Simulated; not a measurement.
**AlFe, element substitutions**

Take AlFe in the CsCl type structure (space group Pm-3m, No. 221; a = 2.845 Å; ferromagnetic) as the base.

Each row replaces one element on all its sites; cell and atoms are relaxed.

Method: PBEsol, no SOC.

```tsv
change	density	magnetic state	largest site moment
base	5.97 g/cm³	ferromagnetic	0.70 μB
Fe → Ni	6.07 g/cm³	non-magnetic	0.00 μB
Al → P	6.95 g/cm³	ferromagnetic	0.78 μB
Al → B	7.42 g/cm³	non-magnetic	0.00 μB
```

The magnetic state is the one reached from the starting moments; the real material's order can differ, and small cells can't hold many antiferromagnetic ones. Stability against distortions was not tested. As relaxed here, FeP and FeB are hypothetical phases, not in the database extracts checked. Starting moments died away, wholly or in part, for Fe → Ni and Al → B; another magnetic solution may exist. Spin-polarised in the final run: base and FeP; the other runs are not. An odd electron count without spin: AlNi and FeB.
